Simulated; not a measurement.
GaN: pressure series

Consider GaN in the wurtzite structure (space group P6_3mc, No. 186; a = 3.218 Å, c = 5.243 Å).

Cell and atoms are relaxed at each pressure.

Method: PBE/PAW, scalar-relativistic without spin-orbit coupling.

| change | lattice parameter a | width of the top valence band | band gap | electron mass |
|---|---|---|---|---|
| base | 3.218 Å | 2.67 eV | 1.71 eV | 0.14 mₑ along c, 0.16 mₑ across (at Γ) |
| pressure −2 GPa | 3.231 Å | 2.63 eV | 1.63 eV | 0.14 mₑ along c, 0.15 mₑ across (at Γ) |
| pressure −1 GPa | … | 2.65 eV | … | 0.14 mₑ along c, 0.16 mₑ across (at Γ) |
| pressure 0.9 GPa | 3.213 Å | 2.68 eV | 1.74 eV | 0.15 mₑ along c, 0.16 mₑ across (at Γ) |
| pressure 2.1 GPa | 3.206 Å | 2.71 eV | 1.79 eV | 0.15 mₑ along c, 0.17 mₑ across (at Γ) |
| pressure 4.5 GPa | 3.192 Å | 2.75 eV | 1.87 eV | 0.16 mₑ along c, 0.17 mₑ across (at Γ) |
| pressure 9 GPa | 3.168 Å | 2.83 eV | 2.02 eV | 0.17 mₑ along c, 0.18 mₑ across (at Γ) |
| pressure 15 GPa | 3.140 Å | 2.92 eV | 2.20 eV | 0.18 mₑ along c, 0.20 mₑ across (at Γ) |
| pressure 22.5 GPa | 3.109 Å | 3.03 eV | 2.40 eV | 0.19 mₑ along c, 0.21 mₑ across (at Γ) |
| pressure 30 GPa | 3.081 Å | 3.13 eV | 2.57 eV | 0.20 mₑ along c, 0.23 mₑ across (at Γ) |

Q: Some entries are withheld; estimate them.

A: 
- pressure −1 GPa, lattice parameter a: 3.225 Å
- pressure −1 GPa, band gap: 1.67 eV

Load acts through the strain it causes; cell and atoms are relaxed under it. Masses are band curvatures over ±0.01 Å⁻¹ around the edge. Stability against distortions was not tested. Tetrahedral semiconductors of this kind turn to denser phases somewhere between about 1 and 50 GPa; those were not computed, so compressed cells here can lie past the real transition.
